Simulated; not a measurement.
# O on the (100) surface of silicon (2x1 dimers with F on every atom; a constructed slab, bottom: monofluoride dimers), one in a cell of 60 Å², started at the site 'bridge F-F (span 3.6 Å)'

Method: PBE (plane waves to 420 eV, PAW).

Set-up: 41 atoms, 12.3 Å thick at the start with caps and adatoms under the adsorbate (thin: gaps and levels are the slab's own); mesh 3x3x1; 0.01 eV smearing; dipole correction on; 20 atoms held, the rest relaxed; symmetry of the start imposed; spin-polarised, no spin-orbit, no U, no dispersion correction. The starting moment vanished. At the end it is bonded to 2 Si. In PBE it is, or lies within 0.03 eV of, the lowest of the starts that converged.

```
Property                                                                                                   Result
------------------------------------------------------------------------------------------------------  ---------
energy of the end state, in which the adsorbate ended below the top plane of the host, against ½ O2(g)   -4.23 eV
change of the step from the bottom to the top vacuum level, against the clean slab                      -0.012 eV
energy released by relaxation                                                                             8.15 eV
height of the binding atom over the mean of the host atoms within 0.3 Å of the top one                   -0.837 Å
magnetic moment of the cell                                                                               0.00 μB
largest move of a host atom                                                                                0.72 Å
```

A negative adsorption energy means that the adsorbate is more stable on the surface than in its reference.
